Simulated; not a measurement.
Terminations of the (115) surface of silicon, measured from the surface '2 pairs of surface atoms bonded, B on one of 6 surface atoms (three bonds, no cap there), Cl on every dangling bond elsewhere'. Atoms come from or go to: B: alpha boron, C: graphite, Cl: ½ Cl2(g), Ge: germanium, H: ½ H2(g), Si: silicon. ΔE is the energy of forming the row's surface from that one (negative: more stable at these reservoirs); the vacuum level's shift is aligned on the shared bottom. No zero-point or thermal terms. These are constructed structures in small cells; real faces may alloy, dewet or reconstruct in larger ones, and not all known structures of the face are among them. Slabs of about 16 Å, Fermi-Dirac smearing of 0.025 eV. Bottom of the slabs: built like the top, H on every dangling bond, free. Relaxed from the named starts with such symmetry as they have, on meshes of like density; energies extrapolated to zero smearing; spin only where a row says so; no spin-orbit coupling, no U. Brackets mark spin-polarised runs, whose order is one that fits the cell. Where a second, spin-polarised start was run, the lower counts. A dash marks a value that is undefined for that row (no clear gap, or no work function of a gapped slab) or was not read reliably on its mesh.

All values below come from PBE (plane waves to 420 eV, PAW).

```json
[
 {"surface": "2 pairs of surface atoms bonded, Cl on both atoms of one pair (paired Si at depth 0.0 Å), H elsewhere", "atoms added per 1x1": "-0.5 B, -1.5 Cl, +2 H, +0.5 Si", "ΔE per 1x1 (eV)": "1.46", "slab gap (eV)": "1.19", "shift of the vacuum level (eV)": "-0.44"},
 {"surface": "2 pairs of surface atoms bonded, Ge on one of 6 surface atoms, H on every dangling bond", "atoms added per 1x1": "-0.5 B, -2.5 Cl, +0.5 Ge, +3 H", "ΔE per 1x1 (eV)": "[?]", "slab gap (eV)": "1.20", "shift of the vacuum level (eV)": "-1.08"},
 {"surface": "2 pairs of surface atoms bonded, Cl on 5 of 6 dangling bonds, none on a paired Si at depth 1.1 Å [spin, 1.0 μB a cell]", "atoms added per 1x1": "-0.5 B, +0.5 Si", "ΔE per 1x1 (eV)": "[?]", "slab gap (eV)": "0.53", "shift of the vacuum level (eV)": "-0.04"},
 {"surface": "2 pairs of surface atoms bonded, Cl on 5 of 6 dangling bonds, none on a paired Si at depth 0.0 Å [spin, 1.0 μB a cell]", "atoms added per 1x1": "-0.5 B, +0.5 Si", "ΔE per 1x1 (eV)": "-0.16", "slab gap (eV)": "0.61", "shift of the vacuum level (eV)": "-0.09"},
 {"surface": "2 pairs of surface atoms bonded, one Cl, on a paired Si at depth 1.1 Å [spin, 1.0 μB a cell]", "atoms added per 1x1": "-0.5 B, -2 Cl, +0.5 Si", "ΔE per 1x1 (eV)": "[?]", "slab gap (eV)": "0.47", "shift of the vacuum level (eV)": "-0.61"},
 {"surface": "2 pairs of surface atoms bonded, C on one of 6 surface atoms, no caps (3 C–Si bonds formed)", "atoms added per 1x1": "-0.5 B, +0.5 C, -2.5 Cl", "ΔE per 1x1 (eV)": "5.93", "slab gap (eV)": "0.77", "shift of the vacuum level (eV)": "-0.88"},
 {"surface": "2 pairs of surface atoms bonded, Ge on one of 6 atoms under the surface, no caps", "atoms added per 1x1": "-0.5 B, -2.5 Cl, +0.5 Ge", "ΔE per 1x1 (eV)": "5.66", "slab gap (eV)": "0.51", "shift of the vacuum level (eV)": "-0.77"},
 {"surface": "2 pairs of surface atoms bonded, H on all but both atoms of one pair (paired Si at depth 1.1 Å) [spin start, no net moment]", "atoms added per 1x1": "-0.5 B, -2.5 Cl, +2 H, +0.5 Si", "ΔE per 1x1 (eV)": "4.01", "slab gap (eV)": "0.73", "shift of the vacuum level (eV)": "-0.99"},
 {"surface": "2 pairs of surface atoms bonded, CH3 on every dangling bond", "atoms added per 1x1": "-0.5 B, +3 C, -2.5 Cl, +9 H, +0.5 Si", "ΔE per 1x1 (eV)": "0.63", "slab gap (eV)": "1.19", "shift of the vacuum level (eV)": "-1.97"},
 {"surface": "2 pairs of surface atoms bonded, H on a paired Si at depth 0.0 Å, Cl on the other 5 dangling bonds", "atoms added per 1x1": "-0.5 B, +0.5 H, +0.5 Si", "ΔE per 1x1 (eV)": "-0.73", "slab gap (eV)": "1.18", "shift of the vacuum level (eV)": "-0.10"},
 {"surface": "2 pairs of surface atoms bonded, Ge on the surface atoms and those under them, H on every dangling bond", "atoms added per 1x1": "-0.5 B, -2.5 Cl, +6 Ge, +3 H, -5.5 Si", "ΔE per 1x1 (eV)": "3.58", "slab gap (eV)": "1.15", "shift of the vacuum level (eV)": "-1.13"},
 {"surface": "2 pairs of surface atoms bonded, Cl on both atoms of one pair (paired Si at depth 0.0 Å) alone", "atoms added per 1x1": "-0.5 B, -1.5 Cl, +0.5 Si", "ΔE per 1x1 (eV)": "[?]", "slab gap (eV)": "0.25", "shift of the vacuum level (eV)": "-0.19"}
]
```

Problem. What belongs in the gaps?

Solution. 
- 2 pairs of surface atoms bonded, Ge on one of 6 surface atoms, H on every dangling bond, ΔE per 1x1 (eV): 3.10
- 2 pairs of surface atoms bonded, Cl on 5 of 6 dangling bonds, none on a paired Si at depth 1.1 Å [spin, 1.0 μB a cell], ΔE per 1x1 (eV): -0.22
- 2 pairs of surface atoms bonded, one Cl, on a paired Si at depth 1.1 Å [spin, 1.0 μB a cell], ΔE per 1x1 (eV): 4.44
- 2 pairs of surface atoms bonded, Cl on both atoms of one pair (paired Si at depth 0.0 Å) alone, ΔE per 1x1 (eV): 3.53
